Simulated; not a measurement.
Consider the energy of one form of AgI over another. The value is E(A) − E(B), in meV per atom.

A: AgI (wurtzite, P6₃mc), 4 atoms in the cell, k-point mesh 12×12×6 on the run's own vectors.
```xyz
4
Lattice="4.6909 0.0000 0.0000 -2.3454 4.0624 0.0000 0.0000 0.0000 7.6476" Properties=species:S:1:pos:R:3 pbc="T T T"
Ag     0.0000     2.7083     0.0145
Ag     2.3454     1.3541     3.8383
I      0.0000     2.7083     2.8908
I      2.3454     1.3541     6.7146
```

B: AgI (rock salt, Fm-3m), 2 atoms in the cell; this is a cell whose start was taken from, or built on, an entry of a structure database, and that this text hasn't matched to a measured one, k-point mesh 10×10×10 on the run's own vectors.
```xyz
2
Lattice="0.0000 3.0792 3.0792 3.0792 0.0000 3.0792 3.0792 3.0792 0.0000" Properties=species:S:1:pos:R:3 pbc="T T T"
Ag     0.0000     0.0000     0.0000
I      3.0792     3.0792     3.0792
```

Computed with an electronic-structure code (plane waves, PAW), the program's default PAW set, cutoff 420 eV. The structures are at rest with PBE; other levels are single points on them. HSE06 runs on coarser k-point meshes, mended by the PBE difference between the two meshes. Neutral cells; Fermi-Dirac smearing of at most 0.05 eV in the solids, energies taken to zero width. The lattices are those relaxed with PBE, so at other levels the solids can be strained. A dispersion term (D3(BJ), or D4 for r2SCAN) was computed beside these levels and is taken off wherever the name lacks it. Static lattices, no vibrational contributions. Spin-orbit coupling is left out.

Problem. What value does HSE06 give?

Solution. -90 meV/atom for A less B, so AgI (wurtzite, P6₃mc) (A) lies lower.

The program is a code for electronic structure.
